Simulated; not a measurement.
Starting structure for H on the 1x1 (100) surface of rock-salt TiN (cut with top plane N + Ti), one in a 1x1 cell, started at the site 'bridge N-Ti (span 2.1 Å)'.

Host crystal: rock-salt TiN, a metal or without a clear band gap (PBE).

```
CELL_PARAMETERS angstrom
      3.00301     0.00000     0.00000
      0.00000     3.00301     0.00000
      0.00000     0.00000    25.50000
ATOMIC_POSITIONS crystal
  N  0.00000 0.00000 0.37332
  Ti 0.50000 0.50000 0.37990
  N  0.50000 0.50000 0.45741
  Ti 0.00000 0.00000 0.45964
  N  0.00000 0.00000 0.54259
  Ti 0.50000 0.50000 0.54036
  N  0.50000 0.50000 0.62668
  Ti 0.00000 0.00000 0.62010
  H  0.25000 0.25000 0.68472
```

Calculation: PBE (plane waves to 420 eV, PAW).

Model: 9-atom slab, 6.5 Å thick at the start under the adsorbate (thin: gaps and levels are the slab's own), 10x10x1 mesh, Fermi-Dirac 0.1 eV, dipole correction, 4 atoms held, the rest relaxed; start symmetry kept, larger cells not searched; no spin, no spin-orbit, no U, no dispersion correction. Held atoms (counted from 1): 1, 2, 3, 4.

Question: Which atoms move most when this structure relaxes, how far, and what energy is gained?

Answer: the energy falls by 0.73 eV. At the end it is bonded to Ti. In PBE it is, or lies within 0.03 eV of, the lowest of the starts that converged. Moves over a fifth of the largest (Å, atoms counted from 1):

| atom | Δx | Δy | Δz |
|---|---|---|---|
| H9 | -0.45 | -0.45 | 0.27 |
| Ti8 | -0.04 | -0.04 | 0.27 |

Path of the relaxation:

```csv
step,E − E_final (eV),largest force component (eV/Å)
1,0.733,2.617
2,0.375,1.340
3,0.094,0.806
4,0.019,0.129
5,0.002,0.133
6,0.000,0.044
7,0.000,0.011
```
